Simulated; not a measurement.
PBE against PBEsol: NaYS2

The reference is NaYS$_{2}$ (space group R-3m, No. 166; a = 3.9843 Å, c = 20.0450 Å (hexagonal axes); a model cell).

(Cell as relaxed with PBE.)

Levels (PAW): PBE (420 eV, scalar-relativistic without spin-orbit coupling); PBEsol (420 eV, without spin-orbit coupling).

Each level relaxes its own structure.

```
quantity                         PBE           PBEsol
-------------------  ---------------  ---------------
volume per atom             22.97 Å³         22.09 Å³
lattice parameter a          3.984 Å          3.936 Å
lattice parameter c         20.045 Å         19.756 Å
band gap                     2.32 eV          2.14 eV
gap character        indirect, Γ → F  indirect, Γ → F
```

PBE's volume per atom lies 0.88 Å³ above PBEsol's (4.0 %); PBE's lattice parameter a lies 0.0485 Å above PBEsol's (1.2 %); PBE's lattice parameter c lies 0.289 Å above PBEsol's (1.5 %); PBE's band gap lies 0.173 eV above PBEsol's; the two agree on the gap character. Neither level is exact; PBEsol is the comparison here, not a measurement.

Whether these cells are dynamically stable was not tested.
